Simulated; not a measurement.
## ZnS: response to strain and stress

Start from ZnS in the wurtzite structure (space group P6_3mc, No. 186).

```
ZnS
1.0
    3.84514     0.00000     0.00000
   -1.92257     3.32999     0.00000
    0.00000     0.00000     6.30573
Zn S
2 2
Cartesian
  1.92257   1.11000   6.30480
  0.00000   2.21999   3.15193
  1.92257   1.11000   3.94327
  0.00000   2.21999   0.79041
```

Cartesian axes are those of the cell as printed.

Strains are applied to the cell and any free atomic positions relax; under stress the whole cell relaxes.

All numbers come from Kohn–Sham DFT with the PBE functional, run with PAW and 420 eV plane waves, without spin-orbit coupling, earlier PAW set.

Candidates:
(a) uniaxial stress, 2 GPa compression along x
(b) uniaxial strain ε_yy = −0.68 %
(c) uniaxial stress, 3 GPa compression along z

Notes on the quantities. energy relative to the base: free energy F.

Task: Order them by energy relative to the base, highest first.

Result: (c) uniaxial stress, 3 GPa compression along z (+4.8 meV/atom), (a) uniaxial stress, 2 GPa compression along x (+2.7 meV/atom), (b) uniaxial strain ε_yy = −0.68 % (+0.3 meV/atom)

Stability under load was not tested beyond the relaxation.
